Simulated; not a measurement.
System: O vacancy in TiO2 (Pbcn) (charge state +2). Method: PBE, PAW (plane waves to 420 eV).

96-site cell at the relaxed PBE lattice, the Γ point alone, smearing 0.01 eV, spin-restricted, no finite-size correction. Energies are static. The charge state is imposed; whether it is stable for some Fermi level was not computed. Forms of the defect that were not tried may lie lower.

Image 2 of the converged band (a nearby O atom hops onto the vacant site), 0.95 eV above the start, with the true forces in eV/Å:

```xyz
95
Lattice="9.158 0.000 0.000 0.000 11.148 0.000 0.000 0.000 9.846" Properties=species:S:1:pos:R:3:forces:R:3 pbc="T T T"
Ti     2.199     3.622     3.631    0.2722    0.2178   -0.1658
Ti     2.122     3.766     8.368   -0.0272   -0.0081   -0.0814
Ti     2.277     9.344     3.710    0.0140   -0.0066    0.0113
Ti     2.321     9.355     8.626   -0.0132   -0.0208    0.0033
Ti     6.841     3.779     3.647    0.0014   -0.0201    0.0089
Ti     6.900     3.768     8.553   -0.0275    0.0296    0.0084
Ti     6.912     9.375     3.719    0.0000    0.0240   -0.0366
Ti     6.865     9.402     8.616    0.0059    0.0035    0.0092
Ti     2.174     1.668     1.314   -0.0938   -0.1087    0.0220
Ti     2.317     1.742     6.125   -0.0538    0.0104   -0.1031
Ti     2.360     7.356     1.237    0.0051   -0.0376   -0.0277
Ti     2.269     7.369     6.153   -0.0178    0.0217    0.0316
Ti     6.856     1.797     1.213    0.0094   -0.0288   -0.0071
Ti     6.800     1.806     6.158   -0.0269   -0.0199    0.0132
Ti     6.931     7.445     1.181    0.0612    0.0609   -0.0183
Ti     6.941     7.393     6.251    0.0105   -0.0106   -0.0114
Ti    -0.015     4.546     1.220    0.0429   -0.0362   -0.0169
Ti    -0.118     4.682     6.025    0.0400    0.0005    0.0107
Ti     0.051    10.120     1.216   -0.0424   -0.0326    0.0012
Ti     0.030    10.157     6.191    0.0142    0.0045    0.0242
Ti     4.818     4.820     1.271    0.0195    0.1109    0.1384
Ti     4.521     4.556     6.118    0.0131    0.0000   -0.0020
Ti     4.605    10.145     1.258   -0.0004   -0.0246    0.0172
Ti     4.584    10.136     6.158   -0.0266    0.0167   -0.0086
Ti    -0.102     0.949     3.740    0.0500    0.0833    0.0361
Ti     0.005     1.030     8.631    0.0020   -0.0243   -0.0105
Ti     0.045     6.570     3.607    0.0256   -0.0010    0.0230
Ti     0.065     6.554     8.647    0.0031   -0.0177   -0.0246
Ti     4.602     0.944     3.684   -0.0059    0.0069    0.0051
Ti     4.556     1.000     8.641   -0.0480    0.0300   -0.0184
Ti     4.678     6.694     3.840   -0.0699   -0.0485   -0.0092
Ti     4.596     6.576     8.553   -0.0109   -0.0156    0.0062
O      3.314     3.433     5.255   -0.0057   -0.0060   -0.0420
O      3.348     9.033     0.403    0.0094   -0.0188    0.0071
O      3.365     9.002     5.308    0.0038    0.0098   -0.0045
O      7.920     3.459     0.348   -0.0087   -0.0047   -0.0032
O      7.895     3.472     5.286   -0.0201   -0.0230   -0.0216
O      7.912     9.015     0.408   -0.0046   -0.0050   -0.0187
O      7.951     9.042     5.338   -0.0179   -0.0269    0.0016
O      1.238     2.106     4.513    0.0318   -0.0167   -0.0732
O      1.333     2.199     9.459    0.0007   -0.0215   -0.0250
O      1.256     7.687     4.518   -0.0021   -0.0050   -0.0166
O      1.261     7.700     9.449    0.0121   -0.0172    0.0162
O      5.806     2.127     4.517   -0.0108   -0.0059   -0.0064
O      5.783     2.135     9.455   -0.0036   -0.0111   -0.0074
O      5.872     7.779     4.580    0.0184    0.0025    0.0191
O      5.838     7.691     9.444   -0.0219   -0.0106   -0.0224
O      3.335     4.295     2.098    0.0075    0.5547    0.9749
O      3.515     4.901     7.737   -0.0089   -0.0265   -0.0145
O      3.551    10.435     2.865   -0.0055   -0.0052   -0.0194
O      3.542    10.487     7.788    0.0129    0.0083   -0.0110
O      8.110     4.912     2.839    0.0070   -0.0211   -0.0158
O      8.106     4.917     7.740   -0.0075   -0.0158   -0.0017
O      8.128    10.485     2.854   -0.0281   -0.0248    0.0159
O      8.137    10.516     7.813   -0.0018   -0.0145   -0.0137
O      1.036     0.550     2.083   -0.0461   -0.1049    0.0248
O      1.059     0.680     6.996   -0.0060   -0.0086   -0.0097
O      1.087     6.193     2.042   -0.0120    0.0110   -0.0300
O      1.063     6.242     6.989    0.0074   -0.0097   -0.0108
O      5.631     0.649     2.063    0.0028   -0.0051   -0.0204
O      5.624     0.667     6.994   -0.0018    0.0106   -0.0110
O      5.622     6.259     2.125    0.0398    0.0027   -0.0153
O      5.648     6.238     6.936    0.0096   -0.0026    0.0058
O      1.069     4.878     4.459    0.0013   -0.0038   -0.0403
O      1.065     4.901     9.439    0.0356   -0.0475   -0.0067
O      1.062    10.476     4.545   -0.0090   -0.0058    0.0107
O      1.073    10.503     9.461   -0.0089   -0.0032    0.0205
O      5.517     4.926     4.409    0.0296    0.0001    0.0145
O      5.584     4.851     9.363   -0.0257   -0.0216    0.0543
O      5.645    10.491     4.544    0.0001    0.0010   -0.0282
O      5.631    10.506     9.458   -0.0005   -0.0041   -0.0004
O      3.530     0.731     0.402   -0.0013   -0.0211   -0.0270
O      3.544     0.625     5.345    0.0086   -0.0003   -0.0283
O      3.589     6.272     0.345   -0.0422   -0.0546    0.0100
O      3.521     6.219     5.284    0.0131   -0.0153   -0.0064
O      8.144     0.692     0.391   -0.0182    0.0078    0.0010
O      8.102     0.668     5.327   -0.0163   -0.0002    0.0197
O      8.109     6.240     0.399    0.0185   -0.0233   -0.0252
O      8.131     6.250     5.292   -0.0253    0.0209   -0.0023
O      1.084     3.276     2.054    0.0678   -0.0541   -0.1384
O      1.179     3.466     6.907   -0.0072   -0.0120   -0.0270
O      1.255     8.988     2.065    0.0001   -0.0334   -0.0036
O      1.267     9.021     6.989   -0.0077   -0.0016   -0.0105
O      5.910     3.440     2.024   -0.0425   -0.0191   -0.0432
O      5.817     3.444     6.931    0.0023    0.0013    0.0070
O      5.834     9.021     2.087   -0.0114    0.0100   -0.0082
O      5.854     9.027     7.009    0.0024   -0.0165   -0.0183
O      3.273     1.971     2.882   -0.0083   -0.0260   -0.1331
O      3.317     2.180     7.794   -0.0011    0.0026   -0.0029
O      3.358     7.621     2.857   -0.0014   -0.0036   -0.0223
O      3.357     7.710     7.759    0.0111   -0.0217    0.0133
O      7.894     2.092     2.868   -0.0054    0.0042   -0.0195
O      7.915     2.127     7.779   -0.0201    0.0118   -0.0079
O      7.933     7.705     2.854    0.0005   -0.0032   -0.0022
O      7.958     7.712     7.805   -0.0146   -0.0156   -0.0286
```
